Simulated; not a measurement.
Start of a relaxation of Pt 7H (hccchhh) (a stacking that need not occur in nature):

```yaml
crystal:
  lattice:
    - [2.80734, 0.00000, 0.00000]
    - [-1.40367, 2.43123, 0.00000]
    - [0.00000, 0.00000, 16.04529]
  atoms:
    - { symbol: Pt, position: [0.00000, 0.00000, 0.00000] }
    - { symbol: Pt, position: [0.66667, 0.33333, 0.14286] }
    - { symbol: Pt, position: [0.33333, 0.66667, 0.28571] }
    - { symbol: Pt, position: [0.00000, 0.00000, 0.42857] }
    - { symbol: Pt, position: [0.66667, 0.33333, 0.57143] }
    - { symbol: Pt, position: [0.00000, 0.00000, 0.71429] }
    - { symbol: Pt, position: [0.66667, 0.33333, 0.85714] }
```

Method: PBE (plane waves to 420 eV, PAW). Scalar-relativistic, without spin–orbit coupling. Its k-point mesh 21×21×3, Fermi–Dirac width 0.05 eV.

Held fixed: nothing of the cell; free forces relaxed under 0.01 eV/Å.

Q: What does it relax into, and how much energy is released?

A: The energy falls by 0.045 eV, and the end has space group P-3m1, which the start had and the run cannot lower.

```yaml
crystal:
  lattice:
    - [2.78116, 0.00000, 0.00000]
    - [-1.39058, 2.40855, 0.00000]
    - [0.00000, 0.00000, 16.40940]
  atoms:
    - { symbol: Pt, position: [0.00000, 0.00000, 0.00219] }
    - { symbol: Pt, position: [0.66667, 0.33333, 0.14487] }
    - { symbol: Pt, position: [0.33333, 0.66667, 0.28571] }
    - { symbol: Pt, position: [0.00000, 0.00000, 0.42656] }
    - { symbol: Pt, position: [0.66667, 0.33333, 0.56924] }
    - { symbol: Pt, position: [0.00000, 0.00000, 0.71356] }
    - { symbol: Pt, position: [0.66667, 0.33333, 0.85787] }
```
